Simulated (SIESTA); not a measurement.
Variants of one calculation on the (101) slab of TaN (cut from a parent of space group no. 225; 24 atoms in the cell)

```xyz
24
Lattice="4.5146 0.0000 0.0000 0.0000 6.3847 0.0000 0.0000 0.0000 21.8183" Properties=species:S:1:pos:R:3 pbc="T T T"
Ta     0.0000     5.5866     7.0000
Ta     2.2573     0.7981     8.5637
Ta     0.0000     2.3943     7.0000
Ta     2.2573     3.9904     8.5637
Ta     0.0000     2.3943    10.1273
Ta     2.2573     3.9904    11.6910
Ta     0.0000     5.5866    10.1273
Ta     2.2573     0.7981    11.6910
Ta     0.0000     5.5866    13.2546
Ta     2.2573     0.7981    14.8183
Ta     0.0000     2.3943    13.2546
Ta     2.2573     3.9904    14.8183
N      0.0000     3.9904     8.5637
N      2.2573     2.3943     7.0000
N      0.0000     0.7981     8.5637
N      2.2573     5.5866     7.0000
N      0.0000     0.7981    11.6910
N      2.2573     5.5866    10.1273
N      0.0000     3.9904    11.6910
N      2.2573     2.3943    10.1273
N      0.0000     3.9904    14.8183
N      2.2573     2.3943    13.2546
N      0.0000     0.7981    14.8183
N      2.2573     5.5866    13.2546
```

Base run A: GGA PBE, numerical atomic orbitals DZP, PseudoDojo PBE standard norm-conserving potentials (rewritten from UPF to PSML) in SIESTA, self-consistent single point.

Its settings: XC.functional = GGA; XC.authors = PBE; potentials = PseudoDojo PBE standard; PAO.BasisSize = DZP; PAO.EnergyShift = 0.01 Ry; MeshCutoff = 300 Ry; kgrid.MonkhorstPack = 5 4 1; OccupationFunction = FD; ElectronicTemperature = 100 meV; MaxSCFIterations = 150; SCF.Mixer.Method = Pulay; SCF.Mixer.Weight = 0.1; SCF.Mixer.History = 6; SCF.DM.Tolerance = 1.0E-04.

The starting cell comes from a database of computed structures (which also holds hypothetical and non-ambient phases and stackings), without a prior relaxation at this level. The slab is cut from that crystal, and its faces are unrelaxed. Its lattice was rescaled in the plane by a random factor within 2.5 % of one. Spin polarisation is off. Values carry the incompleteness of an atom-centred basis. In the base run, forces exceed 1 eV/Å.

ΔF is the free energy per atom less that of run A. A dash stands where there is no value to compare (another energy zero or no entropy term, no result, no spin, no clean gap, or a mesh too coarse for one). Total energies depend on the potentials, the functional and any Hubbard or dispersion term, so they are compared only between runs that share all of them.

Run A gave: largest force (eV/Å) 2.008.

Runs:
- B: XC.authors: PBE → BLYP [GGA BLYP]
- C: vacuum of 28 angstrom (first run: 14 Å)
- D: OccupationFunction: FD → MP; ElectronicTemperature: 100 meV → 200 meV; OccupationMPOrder: default → 0
- E: ElectronicTemperature: 100 meV → 25 meV
- F: SCF.DM.Tolerance: 1.0E-04 → default; SCF.DM.Converge: default → false; SCF.H.Converge: default → false; SCF.FreeE.Converge: default → true; SCF.FreeE.Tolerance: default → 1.0E-05 eV
- G: MaxSCFIterations: 150 → 300; SCF.Mixer.Method: Pulay → Broyden; SCF.Mix: default → density
- H: PAO.EnergyShift: 0.01 Ry → 0.0005 Ry

Q: What does run E change against A?

A: The free energy goes up by 11.1 meV/atom and the largest force goes from 2.008 to 2.036 eV/Å.

```json
[
 {"run": "A", "ΔF (meV/atom)": "0.00", "largest force (eV/Å)": "2.008"},
 {"run": "B", "ΔF (meV/atom)": "–", "largest force (eV/Å)": "1.627"},
 {"run": "C", "ΔF (meV/atom)": "-0.02", "largest force (eV/Å)": "2.009"},
 {"run": "D", "ΔF (meV/atom)": "4.3", "largest force (eV/Å)": "2.010"},
 {"run": "E", "ΔF (meV/atom)": "11.1", "largest force (eV/Å)": "2.036"},
 {"run": "F", "ΔF (meV/atom)": "0.00", "largest force (eV/Å)": "2.009"},
 {"run": "G", "ΔF (meV/atom)": "0.00", "largest force (eV/Å)": "2.009"},
 {"run": "H", "ΔF (meV/atom)": "-320.9", "largest force (eV/Å)": "1.809"}
]
```
